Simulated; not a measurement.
diamond-type Sn, (110) cell, strained to Sn +1.0% (held in plane at the lattice of Sn strained by +1 %) (the substrate's cell is 0.1 % off cubic on its mesh, so the two in-plane strains differ): strain +1.05 and +0.90 % in plane, -0.73 % along the normal after relaxing.

```yaml
crystal:
  lattice:
    - [4.75750, 0.00000, 0.00000]
    - [0.00000, 6.71853, 0.00000]
    - [0.00000, 0.00000, 4.67367]
  atoms:
    - { symbol: Sn, position: [0.00000, 0.00165, 0.00000] }
    - { symbol: Sn, position: [0.50000, 0.24835, 0.00000] }
    - { symbol: Sn, position: [0.50000, 0.50165, 0.50000] }
    - { symbol: Sn, position: [0.00000, 0.74835, 0.50000] }
```

Levels used, each named beside its values: PBE (plane waves to 420 eV, PAW); r2SCAN (plane waves to 500 eV, PAW); PBE with spin-orbit coupling (plane waves to 420 eV, PAW); HSE06 (plane waves to 420 eV, PAW); HSE06 with spin-orbit coupling (plane waves to 420 eV, PAW). Geometries and values that name no level are of the first. Values not marked SOC have no spin–orbit coupling. Its k-point mesh 7×5×7, Fermi–Dirac width 0.01 eV. HSE06 ran on meshes of its own (4×3×4); its edges and gaps are taken over the mesh and over extra points off it, mostly where PBE has its edges.

All levels ran on one geometry.

| level | mesh | gap (eV) | valence edge over the mean potential (eV) | conduction edge (eV) |
|---|---|---|---|---|
| PBE | 7×5×7 | closed, bands overlapping by 0.4 | – | – |
| r2SCAN | 7×5×7 | closed, bands overlapping by 0.2 | – | – |
| HSE06 | 4×3×4 | ? | – | – |
| PBE+SOC | 7×5×7 | closed, bands overlapping by 0.5 | – | – |
| HSE06+SOC | 4×3×4 | ? | – | – |

Fill in the missing entries.


- HSE06, gap (eV): under 0.05
- HSE06+SOC, gap (eV): closed, bands overlapping by 0.1
